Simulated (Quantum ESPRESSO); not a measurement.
A series of runs on In₂O₃ (Ia-3, 40 atoms in the cell)

```
In2O3
1.0
    5.08836     5.08836     5.08836
   -5.08836     5.08836     5.08836
   -5.08836    -5.08836     5.08836
In O
16 24
Direct
  0.75000   0.53402   0.21598
  0.25000   0.46598   0.78402
  0.25000   0.96598   0.28402
  0.75000   0.03402   0.71598
  0.46598   0.28402   0.25000
  0.53402   0.71598   0.75000
  0.03402   0.21598   0.75000
  0.96598   0.78402   0.25000
  0.78402   0.75000   0.53402
  0.21598   0.25000   0.46598
  0.71598   0.25000   0.96598
  0.28402   0.75000   0.03402
  0.50000   0.50000   0.50000
  0.00000   0.00000   0.50000
  0.00000   0.50000   0.00000
  0.50000   0.00000   0.00000
  0.76474   0.77215   0.77261
  0.23526   0.22785   0.22739
  0.73526   0.99213   0.96311
  0.26474   0.00787   0.03689
  0.45524   0.50787   0.72739
  0.54476   0.49213   0.27261
  0.04476   0.72785   0.53689
  0.95524   0.27215   0.46311
  0.00787   0.53689   0.23526
  0.99213   0.46311   0.76474
  0.22785   0.72739   0.26474
  0.77215   0.27261   0.73526
  0.27215   0.96311   0.54476
  0.72785   0.03689   0.45524
  0.49213   0.77261   0.95524
  0.50787   0.22739   0.04476
  0.22739   0.54476   0.99213
  0.77261   0.45524   0.00787
  0.03689   0.95524   0.77215
  0.96311   0.04476   0.22785
  0.27261   0.23526   0.72785
  0.72739   0.76474   0.27215
  0.46311   0.26474   0.50787
  0.53689   0.73526   0.49213
```

Base run A: Quantum ESPRESSO with PBEsol, GBRV 1.5 ultrasoft (PBESOL) pseudopotentials, self-consistent single point.

Its settings: ecutwfc = 40 Ry; ecutrho = 200 Ry; occupations = fixed; potentials = {In: in_pbesol_v1.4.uspp.F.UPF, O: o_pbesol_v1.2.uspp.F.UPF}; K_POINTS = automatic 2 2 2 0 0 0; nbnd = 178; conv_thr = 1e-10 Ry.

The starting cell comes from a database of computed structures (which also holds hypothetical and non-ambient phases and stackings), without a prior relaxation at this level.

ΔF is the free energy per atom less that of run A. 

Run A gave: pressure (GPa) -2.53; largest force (eV/Å) 0.047; gap on the mesh (eV) 1.018.

Runs:
- B: lattice scaled by 0.97
- C: lattice scaled by 0.97; ecutwfc: 40 Ry → 24 Ry; ecutrho: 200 Ry → 120 Ry
- D: lattice scaled by 0.985
- E: lattice scaled by 0.985; ecutwfc: 40 Ry → 24 Ry; ecutrho: 200 Ry → 120 Ry
- F: lattice scaled by 1.015
- G: lattice scaled by 1.015; ecutwfc: 40 Ry → 24 Ry; ecutrho: 200 Ry → 120 Ry
- H: lattice scaled by 1.03
- I: lattice scaled by 1.03; ecutwfc: 40 Ry → 24 Ry; ecutrho: 200 Ry → 120 Ry
- J: ecutwfc: 40 Ry → 24 Ry; ecutrho: 200 Ry → 120 Ry

Q: What does run H change against A?

A: The free energy goes up by 59.3 meV/atom, the pressure goes from -2.53 to -13.84 GPa, the largest force goes from 0.047 to 0.249 eV/Å and the gap on the mesh goes from 1.018 to 0.564 eV.

Q: What does run B change against A?

A: The free energy goes up by 48.2 meV/atom, the pressure goes from -2.53 to 15.36 GPa, the largest force goes from 0.047 to 0.238 eV/Å and the gap on the mesh goes from 1.018 to 1.507 eV.

| run | ΔF (meV/atom) | pressure (GPa) | largest force (eV/Å) | gap on the mesh (eV) |
|---|---|---|---|---|
| A | 0.00 | -2.53 | 0.047 | 1.018 |
| B | 48.2 | 15.36 | 0.238 | 1.507 |
| C | 1582.3 | -107.35 | 0.218 | 1.418 |
| D | 8.4 | 5.43 | 0.089 | 1.259 |
| E | 1561.9 | -113.01 | 0.124 | 1.168 |
| F | 18.6 | -8.86 | 0.155 | 0.785 |
| G | 1552.7 | -116.00 | 0.102 | 0.682 |
| H | 59.3 | -13.84 | 0.249 | 0.564 |
| I | 1578.9 | -115.56 | 0.167 | 0.511 |
| J | 1596.6 | -118.18 | 0.073 | 0.889 |

The runs at 24 Ry (C, E, G, I, J) are far from converged in the basis. Their huge negative pressures are mostly Pulay stress, not a real pull to shrink, and their energies don't vary smoothly with volume, so no equilibrium volume can be read from them.
